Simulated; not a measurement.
**ZnGe(P,As)2: ZnAsGeP**

A 16-atom cell of ZnGe(P,As)2 started in the chalcopyrite structure, site fractions P 0.500, As 0.500, short-range order 0.00 among the nearest mixed sites of the first mixed sublattice (0 is random, a negative value favours unlike neighbours), space group P2_1 at the end.

Method: PBE (plane waves to 420 eV, PAW). Scalar-relativistic, without spin–orbit coupling; PBE gaps are too small against experiment. Its k-point mesh 4×4×2, Fermi–Dirac width 0.01 eV.

* **volume per atom**: 21.91 Å³
* **P–Zn bonds (within 1.22 times the sum of covalent radii)**: 2.391 Å on average, from 2.371 to 2.405 (8)
* **As–Zn bonds (within 1.22 times the sum of covalent radii)**: 2.471 Å on average, from 2.459 to 2.485 (8)
* **As–Ge bonds (within 1.22 times the sum of covalent radii)**: 2.462 Å on average, from 2.458 to 2.466 (8)
* **Ge–P bonds (within 1.22 times the sum of covalent radii)**: 2.374 Å on average, from 2.370 to 2.380 (8)
* **PBE gap over the mesh and listed points off it**: 0.56 eV

```xyz
16
Lattice="5.6221 0.0000 -0.0123 0.0000 5.6207 0.0000 -0.0242 0.0000 11.0945" Properties=species:S:1:pos:R:3 pbc="T T T"
Zn     0.0513    -0.0404     0.0805
Zn     2.8601     2.7643     5.4567
Zn    -0.0573     2.7699     2.6931
Zn     2.7317    -0.0461     8.3991
Ge    -0.0430     0.0411     5.5058
Ge     2.7846     2.8447     0.0355
Ge     2.8314     0.0344     2.7259
Ge     0.0128     2.8514     8.3623
As     1.4117     1.4189     6.9297
P      4.1749     4.2282     1.3762
As     4.2068     1.4085     9.7495
As     1.3850     4.2189     4.1063
P      1.4412     1.4178     1.3852
As     4.1802     4.2293     6.9261
P      4.2208     1.3864     4.0885
P      1.3710     4.1968     9.7673
```
